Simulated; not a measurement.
## Worked sum: formation energy of CuI (wurtzite, P6₃mc) from the elements

We look at the formation energy of CuI (wurtzite, P6₃mc) from the elements. Reaction: I (Cmce) + Cu (fcc) → CuI (wurtzite). A negative value means that the right-hand side lies lower. The value is per atom of the solid.

CuI (wurtzite, P6₃mc), 4 atoms in the cell, strained: lattice held at the given values; this is a cell whose start was taken from, or built on, an entry of a structure database, and that this text hasn't matched to a measured one; spin state with PBE: run without spin. Conventional cell: a = b = 4.2437 Å, c = 6.9884 Å, α = β = 90.00°, γ = 120.00°.

The program with PAW potentials; structures come from PBE+D3(BJ) relaxations, nuclei static, no net charge. The program runs with its default PAW set. Other levels take these structures. The lattices are those relaxed with PBE+D3(BJ) or held as stated, so at other levels the solids can be strained. The PAW files were made for PBE and serve at the other functionals too. Space groups of crystals are read within 0.01 Å. Spin-orbit coupling is left out. The d electrons get no Hubbard U.

Total energies of the cells in eV, at zero smearing width. They compare only within one column; the weights balance every element.

| cell | atoms | weight | r2SCAN+D4 |
|---|---|---|---|
| CuI (wurtzite) | 4 | +2 | -28319.81263 |
| I (Cmce) | 4 | −1 | -30112.52910 |
| Cu (fcc) | 1 | −4 | -6631.43819 |

r2SCAN+D4: 2 × (-28319.81263) − (-30112.52910) − 4 × (-6631.43819) = -1.343 eV; dividing by 8 atoms gives -0.17 eV/atom.

What follows from the r2SCAN+D4 value: A formula unit of CuI has 2 atoms, so it forms with -0.1679 × 2 = -0.336 eV, or -32.4 kJ/mol at 96.485 kJ/mol per eV.
